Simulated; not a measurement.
Input and output of a self-consistent single point for Al3Sc (P4mm, 4 atoms in the cell) (unnamed code).

Method: PBE, PAW files (plane waves; the unnamed code).

```
CELL_PARAMETERS angstrom
      4.08770     0.00000     0.00000
      0.00000     4.08770     0.00000
      0.00000     0.00000     4.08770
ATOMIC_POSITIONS crystal
  Sc 0.00000 0.00000 0.01223
  Al 0.00000 0.50000 0.50000
  Al 0.50000 0.00000 0.50000
  Al 0.50000 0.50000 0.00000
```

Reference input (self-consistent single point, DFT, PBE, plane waves, PAW files): basis.ecutwfc = 30.9 Ry; kpoints.mp_grid.grid = 8 8 8; hamiltonian.xc = pbe; hamiltonian.pseudopotentials = {kind: paw} (the program's default PAW files); scf.occupations.method = fermi_dirac; scf.occupations.width = 0.0073 Ry. This run's input differs from it in these lines:

Unnamed-code input:
```diff
@@ -14,3 +14,3 @@
 kpoints:
-  mp_grid: { grid: [8, 8, 8] }
+  mp_grid: { grid: [13, 13, 13] }
 hamiltonian:
@@ -19,3 +19,3 @@
 scf:
-  occupations: { method: fermi_dirac, width: 0.0073 Ry }
+  occupations: { method: fermi_dirac, width: 0.0037 Ry }
 output:
```

Output (repeated stretches shortened):

```
SCF iter   1: F=—  HF=-3750.419919 eV  |F-HF|=—  |Δ(HF+E_count)|=         —  Δρ=2.60e-2  dr2=9.02e-1  ethr=3.10e-3  ⟨swp⟩=5.9  Hψ=15148  notcnv=0
all-band conjugate gradients solve this SCF's bands
preconditioner: auto → Kerker (q_TF=auto, 2.223 Å⁻¹)
SCF iter   2: F=—  HF=-3750.248839 eV  |F-HF|=—  |Δ(HF+E_count)|=   1.71e-1  Δρ=1.65e-2  dr2=2.74e-1  ethr=3.10e-3  ⟨swp⟩=2.0  Hψ=5038  notcnv=0
SCF iter   3: F=—  HF=-3750.139540 eV  |F-HF|=—  |Δ(HF+E_count)|=   1.09e-1  Δρ=6.05e-3  dr2=4.24e-2  ethr=1.37e-3  ⟨swp⟩=3.0  Hψ=5233  notcnv=0
SCF iter   4: F=—  HF=-3750.127203 eV  |F-HF|=—  |Δ(HF+E_count)|=   1.23e-2  Δρ=9.22e-4  dr2=3.72e-4  ethr=2.12e-4  ⟨swp⟩=2.2  Hψ=4460  notcnv=0
SCF iter   5: F=—  HF=-3750.127111 eV  |F-HF|=—  |Δ(HF+E_count)|=   9.17e-5  Δρ=1.38e-4  dr2=1.90e-5  ethr=1.86e-6  ⟨swp⟩=2.6  Hψ=3770  notcnv=0
SCF iter   6: F=—  HF=-3750.127046 eV  |F-HF|=—  |Δ(HF+E_count)|=   6.44e-5  Δρ=2.18e-5  dr2=3.27e-7  ethr=9.50e-8  ⟨swp⟩=2.1  Hψ=3424  notcnv=0
SCF iter   7: F=-3750.127047 eV  HF=-3750.127047 eV  |F-HF|=1.71e-9  |Δ(HF+E_count)|=   3.15e-8  Δρ=3.39e-6  dr2=5.67e-9  ethr=5.00e-10  ⟨swp⟩=5.0  Hψ=10629  notcnv=0
SCF 1 converged in 7 iterations: F = -3750.127047 eV  dr2 = 5.67e-9
Free energy (F): -3750.127047 eV
Internal energy: -3750.116333 eV  (E = F + TS)
E sigma→0 (E₀):  -3750.121690 eV
Entropy (-TS):   -0.010714 eV (-2.678 meV/atom)
Fermi energy:    9.180141 eV
--- Forces (eV/Å), atoms counted from 1 ---
  atom   1  Sc    -0.00000000     0.00000000    -0.48659380
  atom   2  Al     0.00000000     0.00000000     0.22068244
  atom   3  Al     0.00000000     0.00000000     0.22068244
  atom   4  Al     0.00000000     0.00000000     0.04522797
--- Stress (GPa, compression-positive) ---
        1.249644       0.000000      -0.000000
        0.000000       1.249644       0.000000
       -0.000000       0.000000       1.260728
  P = ⅓ Tr σ = 1.2533 GPa (12.533 kbar)
  The stress holds the Pulay correction. Without it, at fixed plane waves, as pw.x and ABINIT print it: P = 1.2243 GPa
```

The run converged in 7 iterations. Against the reference run the free energy rises by 4.0 meV/atom, the pressure hardly changes (1.31 to 1.25 GPa) and the largest force hardly changes (0.485 to 0.487 eV/Å).

The starting cell has typed, rounded lattice constants, without a prior relaxation at this level. Its lattice was rescaled by up to half a per cent. One atom was moved a little off its site on purpose. The unnamed code's pressure includes its estimate of the finite-basis (Pulay) stress.
